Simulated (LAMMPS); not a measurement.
Simulation of KF (rock salt), 1000 atoms, at 520 K and 0 GPa, heated as the crystal.

Model: classical MD, pair style eim, file ffield.eim (LAMMPS).

| Item | Result |
|---|---|
| state found | crystal; no diffusion seen in 30 ps |
| density | 2.5153 ± 0.0001 g/cm³ |
| volume per atom | 19.177 ± 0.001 Å³ |
| enthalpy per atom | -3.6949 ± 0.0003 eV |
| first peak of g(r), F-K | 2.67 Å, height 13.8 |
| coordination number of F by K | 6.00 (counted to 3.66 Å) |
| coordination number of K by F | 6.00 (counted to 3.66 Å) |
| most common F-K-F angle | in the 3° bin centred on 88.5° (mean of all 107°) |
| mean frequency of the velocity spectrum | 11.4 THz |
| cost | around 7 core-minutes (rough) |

Potential: file ffield.eim of the LAMMPS distribution; its header cites Zhou, unknown.

States go by the mean squared displacement: a species diffuses where it passes 1.5 Å², still rises and gives D over 1e-6 cm²/s; a crystal has left its structure where atoms lie 0.35 Å off their sites on average or a cubic box changes its shape by 3 %.

The ± values are statistical; the model's systematic error is not in them.

```tsv
r (Å)	g(r), F-K
2.420	0.000
2.460	0.087
2.500	0.549
2.540	2.43
2.580	6.64
2.620	11.3
2.660	13.8
2.700	12.4
2.740	8.52
2.780	4.84
2.820	2.17
2.860	0.843
2.900	0.282
2.940	0.088
2.980	0.024
3.020	0.004
3.060	0.001
3.100	0.000
3.140	0.000
3.180	0.000
3.220	0.000
3.260	0.000
3.300	0.000
3.340	0.000
3.380	0.000
3.420	0.000
3.460	0.000
3.500	0.000
3.540	0.000
3.580	0.000
3.620	0.000
3.660	0.000
3.700	0.000
3.740	0.000
3.780	0.000
3.820	0.000
3.860	0.000
3.900	0.000
3.940	0.000
3.980	0.000
4.020	0.000
4.060	0.000
4.100	0.000
4.140	0.000
4.180	0.000
4.220	0.002
4.260	0.004
4.300	0.014
4.340	0.052
4.380	0.157
4.420	0.422
4.460	0.930
4.500	1.81
4.540	2.92
4.580	3.97
4.620	4.61
4.660	4.53
4.700	3.67
4.740	2.60
4.780	1.52
4.820	0.749
4.860	0.308
4.900	0.106
4.940	0.037
4.980	0.010
5.020	0.003
5.060	0.000
5.100	0.000
5.140	0.000
5.180	0.000
5.220	0.000
5.260	0.000
5.300	0.000
5.340	0.000
5.380	0.000
5.420	0.000
5.460	0.000
5.500	0.000
5.540	0.000
5.580	0.002
5.620	0.003
5.660	0.028
5.700	0.098
5.740	0.322
5.780	0.862
5.820	1.95
5.860	3.75
5.900	5.84
5.940	7.75
5.980	8.54
6.020	7.88
6.060	6.17
6.100	4.03
6.140	2.25
6.180	1.05
6.220	0.406
6.260	0.140
6.300	0.041
6.340	0.008
6.380	0.001
6.420	0.001
```
